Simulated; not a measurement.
Base system: Cu in the fcc (Cu type) structure (space group Fm-3m, No. 225; relaxed with 0.1 eV smearing).

```xyz
1
Lattice="0.0000 1.8149 1.8149 1.8149 0.0000 1.8149 1.8149 1.8149 0.0000" Properties=species:S:1:pos:R:3 pbc="T T T"
Cu     0.0000     0.0000     0.0000
```

Cartesian axes are those of the cell as printed.

All numbers come from DFT with PBE, PAW potentials and a 420 eV plane-wave cutoff, no spin-orbit coupling.

The change: biaxial strain −0.83 %, plane normal [111], relaxed out of plane (Cartesian); in-plane vectors clamped, the third vector and the atoms free.

**Question.** What does the calculation give for the out-of-plane strain after the change?

**Answer.** The out-of-plane strain comes out as +0.60 %.

**Question.** What happens to the in-plane stress?

**Answer.** The mean in-plane stress (compression positive) is +2.4 GPa.

Whether these cells are dynamically stable was not tested. The final runs are not spin-polarised.
